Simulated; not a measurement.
**PBE against r2SCAN: BeS, uniaxial strain ε_xx = −1.09 %**

Consider BeS in the zinc blende structure (space group F-43m, No. 216; a = 4.8757 Å). Axes: x, y, z lie along the cube axes.

(Cell as relaxed with PBE.)

Levels (PAW, earlier PAW set): PBE (420 eV, no SOC); r2SCAN (500 eV, spin-orbit coupling left out).

Each level relaxes its own structure.

```csv
base,PBE,r2SCAN
volume per atom,14.49 Å³,14.42 Å³
lattice parameter a,4.876 Å,4.868 Å
band gap,3.15 eV,3.59 eV
```

It is then changed as follows: uniaxial strain ε_xx = −1.09 %, all other strain components held at zero, atoms relaxed at fixed cell.

| quantity | PBE | r2SCAN |
|---|---|---|
| hole mass | 0.34 mₑ along x, 0.56 mₑ across (at Γ) | 0.34 mₑ along x, 0.55 mₑ across (at Γ) |
| electron mass | 0.80 mₑ along k, 0.29 mₑ across (at X) | 0.77 mₑ along k, 0.29 mₑ across (at X) |
| band gap | 3.03 eV | 3.47 eV |

PBE's band gap lies 0.44 eV below r2SCAN's. Neither level is exact; r2SCAN is the comparison here, not a measurement.

Effective masses come from finite differences of ±0.01 Å⁻¹. Along k means along the line from Γ to the band edge. No phonon test of stability was made.
